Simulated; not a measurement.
Terminations of the (100) surface of silicon, measured from the surface '2 pairs of surface atoms bonded, H on every dangling bond'. Atoms come from or go to: B: alpha boron, C: graphite, Cl: ½ Cl2(g), Ge: germanium, H: ½ H2(g), O: ½ O2(g), Si: silicon. ΔE is the energy of forming the row's surface from that one (negative: more stable at these reservoirs); the vacuum level's shift is aligned on the shared bottom. No zero-point or thermal terms. These are constructed structures in small cells; real faces may alloy, dewet or reconstruct in larger ones, and not all known structures of the face are among them. Slabs of about 16 Å, Fermi-Dirac smearing of 0.025 eV. Bottom of the slabs: built like the top, H on every dangling bond, free. Relaxed from the named starts with such symmetry as they have, on meshes of like density; energies extrapolated to zero smearing; spin only where a row says so; no spin-orbit coupling, no U. Brackets mark spin-polarised runs, whose order is one that fits the cell. Where a second, spin-polarised start was run, the lower counts. A dash marks a value that is undefined for that row (no clear gap, or no work function of a gapped slab) or was not read reliably on its mesh.

Level of theory: PBE (plane waves to 420 eV, PAW).

| surface | atoms added per 1x1 | ΔE per 1x1 (eV) | slab gap (eV) | shift of the vacuum level (eV) | work function (eV) |
|---|---|---|---|---|---|
| 2 pairs of surface atoms bonded, B on one of 4 atoms under the surface, H on every dangling bond [spin start, no net moment] | +0.25 B, -0.25 Si | 0.32 | – | 0.58 | 5.47 |
| 2 pairs of surface atoms bonded, B on one of 4 surface atoms (three bonds, no cap there), H on every dangling bond elsewhere (2 B–Si bonds formed) | +0.25 B, -0.25 H, -0.25 Si | 0.41 | 0.48 | -0.03 | – |
| 2 pairs of surface atoms bonded, C on one of 4 atoms under the surface, no caps | +0.25 C, -1 H, -0.25 Si | (withheld) | 0.34 | 0.28 | – |
| 2 pairs of surface atoms bonded, one H, on a paired Si at depth 0.0 Å [spin, 1.0 μB a cell] | -0.75 H | 0.76 | – | 0.20 | – |
| 2 pairs of surface atoms bonded, Cl on both atoms of one pair (paired Si at depth 0.0 Å), H elsewhere | +0.5 Cl, -0.5 H | (withheld) | 1.01 | 0.69 | – |
| 2 pairs of surface atoms bonded, H on 3 of 4 dangling bonds, none on a paired Si at depth 0.0 Å [spin, 1.0 μB a cell] | -0.25 H | (withheld) | 0.41 | 0.04 | – |
| 2 pairs of surface atoms bonded, Ge on all surface atoms, no caps | +1 Ge, -1 H, -1 Si | 0.75 | – | 0.16 | – |
| 2 pairs of surface atoms bonded, H on every dangling bond | none | 0.00 | 1.04 | 0.00 | – |
| 2 pairs of surface atoms bonded, Ge on all surface atoms, H on every dangling bond | +1 Ge, -1 Si | 0.14 | 0.95 | -0.03 | – |
| 2 pairs of surface atoms bonded, OH on every dangling bond | +1 O | -2.99 | (withheld) | -0.36 | – |
| 2 pairs of surface atoms bonded, no caps | -1 H | 0.97 | 0.29 | 0.36 | – |
| 2 pairs of surface atoms bonded, Ge on one of 4 atoms under the surface, Cl on every dangling bond | +1 Cl, +0.25 Ge, -1 H, -0.25 Si | -1.53 | 0.94 | 1.04 | – |

### Question
Fill in the missing entries.

### Answer

- 2 pairs of surface atoms bonded, C on one of 4 atoms under the surface, no caps, ΔE per 1x1 (eV): 1.28
- 2 pairs of surface atoms bonded, Cl on both atoms of one pair (paired Si at depth 0.0 Å), H elsewhere, ΔE per 1x1 (eV): -0.79
- 2 pairs of surface atoms bonded, H on 3 of 4 dangling bonds, none on a paired Si at depth 0.0 Å [spin, 1.0 μB a cell], ΔE per 1x1 (eV): 0.28
- 2 pairs of surface atoms bonded, OH on every dangling bond, slab gap (eV): 0.90
